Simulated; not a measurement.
# Several settings converged on a (001) slab of BN (cut from a parent of space group no. 194; 8 atoms in the cell)

```xyz
8
Lattice="2.4915 0.0000 0.0000 -1.2457 2.1577 0.0000 0.0000 0.0000 23.9401" Properties=species:S:1:pos:R:3 pbc="T T T"
B      1.2457     0.7192     7.0000
B      0.0000     1.4385    10.3134
N      0.0000     1.4385     7.0000
N      1.2457     0.7192    10.3134
B      1.2457     0.7192    13.6267
B      0.0000     1.4385    16.9401
N      0.0000     1.4385    13.6267
N      1.2457     0.7192    16.9401
```

Base method: PBE, PAW files (plane waves).

Base settings: basis.ecutwfc = 420 eV; kpoints.mp_grid.grid = 10 10 1; hamiltonian.xc = pbe; hamiltonian.pseudopotentials = {kind: paw} (the program's default PAW files); scf.occupations.method = fermi_dirac; scf.occupations.width = 0.01 eV.

The count of work is k-points × plane waves × bands × iterations; it is no time. 

**The vacuum**

This is layered, hexagonal BN, and plain PBE lacks the dispersion attraction between sheets. The ladder therefore leaves out that attraction between the slab and its periodic images.

The mesh stays at the base's, so the ladder's end is converged at best in this setting alone.

Only quantities that move along the ladder and can be compared are tabulated.

| vacuum between outermost atoms (Å) | free energy less the last step's (meV/atom) | largest difference of a force vector from the last step's (eV/Å) | count of work / last |
|---|---|---|---|
| 3.0 | 10.34 | 0.194 | 0.35 |
| 4.0 | -0.19 | 0.005 | 0.39 |
| 5.0 | -0.17 | 0.002 | 0.41 |
| 6.0 | -0.06 | 0.001 | 0.45 |
| 7.0 | -0.03 | 0.000 | 0.48 |
| 8.0 | 0.03 | 0.000 | 0.50 |
| 10.0 | -0.01 | 0.000 | 0.56 |
| 12.0 | -0.01 | 0.000 | 0.62 |
| 14.0 | 0.02 | 0.000 | 0.68 |
| 17.0 | 0.02 | 0.000 | 0.67 |
| 20.0 | 0.01 | 0.000 | 0.74 |
| 25.0 | 0.01 | 0.000 | 0.87 |
| 30.0 | 0.00 | 0.000 | 1.0 |

Smallest vacuum between outermost atoms (Å) that holds the free energy within 2 meV/atom of the last step, with all finer ones: 4.0, at 0.39 of the last step's count of work; the step before is off by 10 meV/atom.

Smallest vacuum between outermost atoms (Å) that holds the forces within 0.02 eV/Å of the last step, with all finer ones: 4.0, at 0.39 of the last step's count of work; the step before is off by 0.19 eV/Å.

**The k-point mesh**

Only quantities that move along the ladder and can be compared are tabulated.

| kpoints.mp_grid.grid | free energy less the last step's (meV/atom) | count of work / last |
|---|---|---|
| 3 3 1 | 49.22 | 0.037 |
| 4 4 1 | 9.04 | 0.050 |
| 5 5 1 | 3.57 | 0.062 |
| 6 6 1 | 0.17 | 0.087 |
| 7 7 1 | 0.13 | 0.10 |
| 8 8 1 | 0.03 | 0.12 |
| 9 9 1 | 0.00 | 0.15 |
| 10 10 1 | 0.01 | 0.17 |
| 11 11 1 | 0.01 | 0.20 |
| 13 13 1 | 0.00 | 0.26 |
| 15 15 1 | 0.00 | 0.34 |
| 18 18 1 | 0.01 | 0.46 |
| 21 21 1 | -0.01 | 0.60 |
| 24 24 1 | 0.00 | 0.76 |
| 28 28 1 | 0.00 | 1.0 |

Coarsest kpoints.mp_grid.grid that holds the free energy within 2 meV/atom of the last step, with all finer ones: 6 6 1, at 0.087 of the last step's count of work; the step before is off by 3.6 meV/atom.

**The plane-wave cutoff**

The mesh stays at the base's, so the ladder's end is converged at best in this setting alone.

Only quantities that move along the ladder and can be compared are tabulated.

| basis.ecutwfc | free energy less the last step's (meV/atom) | largest difference of a force vector from the last step's (eV/Å) | count of work / last |
|---|---|---|---|
| 210 eV | 1530.41 | 0.039 | 0.12 |
| 250 eV | 524.44 | 0.015 | 0.17 |
| 295 eV | 138.15 | 0.002 | 0.22 |
| 355 eV | 20.33 | 0.000 | 0.28 |
| 420 eV | 2.07 | 0.000 | 0.34 |
| 505 eV | 0.66 | 0.000 | 0.47 |
| 630 eV | 0.28 | 0.000 | 0.65 |
| 840 eV | 0.00 | 0.000 | 1.0 |

Coarsest basis.ecutwfc that holds the free energy within 5 meV/atom of the last step, with all finer ones: 420 eV, at 0.34 of the last step's count of work; the step before is off by 20 meV/atom.

Coarsest basis.ecutwfc that holds the forces within 0.005 eV/Å of the last step, with all finer ones: 295 eV, at 0.22 of the last step's count of work; the step before is off by 0.015 eV/Å.

On the base run: the starting cell has typed, rounded lattice constants, without a prior relaxation at this level. The slab is cut from that crystal, and its faces are unrelaxed. Its lattice was rescaled by up to half a per cent. Spin polarisation is off, which suits this layered, gapped crystal: the cut runs between the sheets and breaks no covalent bonds.

Left out of this page: 1 run of the series outside the window shown, repeating another row's setting, or not comparable.

Keys are those of the program.
